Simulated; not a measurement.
A structure of (Ga,W)N alloy cell Ga3WN4 (rock salt start) off equilibrium:

```yaml
crystal:
  lattice:
    - [-0.50011, 4.99874, 3.68825]
    - [4.96635, -0.38816, 3.66749]
    - [4.60999, 4.58457, -0.07614]
  atoms:
    - { symbol: Ga, position: [0.12712, 0.92422, 0.96945] }
    - { symbol: Ga, position: [0.11911, 0.93978, 0.47610] }
    - { symbol: Ga, position: [0.97878, 0.41813, 0.04440] }
    - { symbol: W, position: [0.95470, 0.50982, 0.52125] }
    - { symbol: Ga, position: [0.62648, 0.92420, 0.97015] }
    - { symbol: Ga, position: [0.61983, 0.94049, 0.47574] }
    - { symbol: Ga, position: [0.47799, 0.41783, 0.04561] }
    - { symbol: W, position: [0.45593, 0.50987, 0.52125] }
    - { symbol: N, position: [0.12727, 0.31272, 0.28473] }
    - { symbol: N, position: [0.13282, 0.29596, 0.77939] }
    - { symbol: N, position: [0.27923, 0.80203, 0.21673] }
    - { symbol: N, position: [0.28082, 0.79666, 0.70642] }
    - { symbol: N, position: [0.62784, 0.31360, 0.28456] }
    - { symbol: N, position: [0.63257, 0.29557, 0.78043] }
    - { symbol: N, position: [0.77939, 0.80292, 0.21631] }
    - { symbol: N, position: [0.78013, 0.79621, 0.70748] }
```

All values below come from PBE (plane waves to 420 eV, PAW). Scalar-relativistic, without spin–orbit coupling. Its k-point mesh 5×5×5, Fermi–Dirac width 0.05 eV.

Q: What forces act on the atoms (eV/Å, in the order given), and what is the pressure?

A: 
| atom | Fx | Fy | Fz |
|---|---|---|---|
| Ga1 | 0.010 | -0.144 | 0.243 |
| Ga2 | 0.445 | -0.277 | 0.433 |
| Ga3 | 0.183 | 0.306 | -0.103 |
| W4 | -1.312 | 0.118 | 0.107 |
| Ga5 | -0.002 | -0.133 | 0.251 |
| Ga6 | 0.445 | -0.291 | 0.412 |
| Ga7 | 0.173 | 0.312 | -0.087 |
| W8 | -1.318 | 0.344 | 0.254 |
| N9 | 1.135 | -0.068 | 0.189 |
| N10 | 0.188 | -0.435 | -0.191 |
| N11 | -0.153 | 0.332 | -0.323 |
| N12 | -0.463 | 0.041 | -0.398 |
| N13 | 1.110 | -0.074 | 0.168 |
| N14 | 0.197 | -0.413 | -0.243 |
| N15 | -0.164 | 0.341 | -0.325 |
| N16 | -0.474 | 0.040 | -0.388 |

Pressure: -1.26 GPa.
